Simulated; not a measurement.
Ag2O: energy against volume

Ag2O (cuprite, Pn-3m, 18.575 Å³/atom at rest, cube axes along x, y and z) under an equal strain ε along all three axes. PBE in a plane-wave DFT program (PAW, default set), 420 eV, 7×7×7 Γ-centred mesh, Fermi-Dirac smearing 0.05 eV; ions are relaxed within the symmetry of each cell.

Here V stands for volume and E for E less E0.

| volume (Å³/atom) | E less E0 (meV/atom) | pressure (GPa) |
|---|---|---|
| 16.953 | ? | ? |
| 17.590 | 12.68 | 4.40 |
| 17.914 | 5.43 | 2.78 |
| 18.243 | 1.31 | 1.32 |
| 18.575 | 0.00 | 0.00 |
| 18.911 | 1.29 | -1.20 |
| 19.252 | 5.03 | -2.28 |
| 19.596 | 11.05 | -3.26 |

### Question
Using the third-order Birch-Murnaghan form, a cubic in V^(-2/3), estimate the missing E at V = 16.953 from the other rows, showing the fit.

### Answer
With u = V^(-2/3) - 0.143, the rows have u = 0.004850, 0.003062, 0.001301, -0.000424, -0.002118, -0.003786, -0.005420. Least squares gives E = 0.055 + 363.0·u + 451737·u² + 1991524·u³. Residuals (row less fit): 0.011, -0.029, 0.014, 0.018, -0.004, -0.018, 0.009; standard error 0.025 (degrees of freedom: 3). Its minimum lies at u = -0.000403, so V0 = (0.142597)^(-3/2) = 18.57. There d²E/du² = 898700 and d³E/du³ = 1.195e7, so B0 = (4/9) × 18.57^(-7/3) × 898700 × 0.160218 = 70.1 GPa (the last factor turns the table's units into GPa). At the withheld row, u = 0.008531, so E = 0.055 + 363.0 × 0.008531 + 451737 × 0.008531² + 1991524 × 0.008531³ = 37.265 meV/atom. The calculation gives 37.25 meV/atom, 0.015 meV/atom below the prediction (0.0 % of the range of E in the table). The row lies outside the fitted rows, so this is an extrapolation. From the scatter of the fitted rows alone, a prediction at this place has a standard error of 0.186 meV/atom, so the miss is 0.1 times that.

This level leaves no gap over 0.05 eV at strain -1.80, -1.20, -0.60, 0.00, 0.60, 1.20, 1.80 %, where the mesh may be coarse. The primitive cell can neither tilt nor turn polar against its symmetry, as such crystals can under strain. Other structures, which can take over under pressure, weren't tried. Rows are the converged runs of the series near zero and its far end; series whose fitted rows scatter by over a few per cent of the range, as at a crossing or softening among them, aren't shown in this form.
